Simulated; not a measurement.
Surface energy of the (211) surface of bcc Li in its 1x1 cell, outermost plane spacing 1.40 Å in the ideal cut, worked from total energies, which count from the potentials' own zero.

The numbers are results of RPBE, at the PBE geometry (plane waves to 420 eV, PAW), not measurements.

Set-up: 8 atoms, 9.8 Å thick at the start (thin: gaps and levels are the slab's own); mesh 13x8x1; 0.1 eV smearing; dipole correction on; single point; on the structure that PBE left under its start's symmetry; no spin, no spin-orbit, no U.

```
quantity                                            value
------------------------------------------  -------------
slab, Li8                                   -1642.5973 eV
bulk cell, Li, on the slab's in-plane mesh   -205.4380 eV
area of one face                                14.472 Å²
```

Question: What surface energy follows, as the mean over the slab's two faces?

Answer: the slab holds N = 8 bulk cells, so E(slab) − N·E(bulk) = 0.907 eV. Divided by 2A = 28.94 Å² this is 31.3 meV/Å², and with 1 eV/Å² = 16.02 J/m², γ = 0.50 J/m².
